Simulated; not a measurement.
Here is the system:

```xyz
2
Lattice="0.0000 3.1300 3.0361 3.1300 0.0000 3.0361 3.1300 3.1300 0.0000" Properties=species:S:1:pos:R:3 pbc="T T T"
Hg     0.0000     0.0000     0.0000
Se     4.6950     4.6950     4.5541
```

No spin polarisation.

Level of theory: PBE (PAW; 420 eV plane waves; no spin-orbit coupling). Γ-centred 13×13×13 mesh, Fermi–Dirac width 0.05 eV.

Problem. What is the computed band gap?

Solution. Zero.

Problem. Predict the pressure (mean of the normal stresses, compression positive).

Solution. 1.4 GPa.

Spin-orbit coupling, missing from the scalar runs, can matter with Hg. The cells carry an imposed strain or load. Whether these cells are dynamically stable was not tested. All final runs are without spin polarisation. The cell was made from HgSe in the zinc blende structure (space group F-43m, No. 216) by this change: uniaxial strain ε_zz = −3.00 %. Gaps under 0.05 eV, about the width of the smearing, are given as zero. The zero or small gap of HgSe can change with the level of theory.
